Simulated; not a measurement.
Consider Ti (space group P6/mmm, No. 191; a = 4.5810 Å, c = 2.8322 Å; a cell from a computed database, its experimental status unchecked; relaxed with 0.1 eV smearing). Axes: x lies along a and z along c of the hexagonal cell.

(Cell as relaxed with PBE.)

Levels (PAW, earlier PAW set): PBE (420 eV, without spin-orbit coupling); r2SCAN (500 eV, no spin-orbit coupling).

Each level relaxes its own structure.

```json
[
 {"base": "volume per atom", "PBE": "17.16 Å³", "r2SCAN": "17.03 Å³"},
 {"base": "lattice parameter a", "PBE": "4.581 Å", "r2SCAN": "4.568 Å"},
 {"base": "band gap", "PBE": "zero", "r2SCAN": "zero"}
]
```

It is then changed as follows: uniaxial strain ε_yy = +1.98 %, all other strain components held at zero, atoms relaxed at fixed cell.

| quantity | PBE | r2SCAN |
|---|---|---|
| pressure (mean of the normal stresses, compression positive) | -2.1 GPa | (withheld) |
| shortest interatomic distance | 2.659 Å | (withheld) |
| energy relative to the base (free energy F) | +3.9 meV/atom | (withheld) |
| band gap | zero | (withheld) |

### Question
What does r2SCAN give?

### Answer

- pressure (mean of the normal stresses, compression positive), r2SCAN: -2.2 GPa
- shortest interatomic distance, r2SCAN: 2.651 Å
- energy relative to the base (free energy F), r2SCAN: +4.2 meV/atom
- band gap, r2SCAN: zero

PBE's shortest interatomic distance lies 0.008 Å above r2SCAN's (0.3 %); the two agree on the band gap. Neither level is exact; r2SCAN is the comparison here, not a measurement.

Stability against distortions was not tested. The final runs are not spin-polarised. This is not the structure that Ti has at room temperature and ambient pressure.
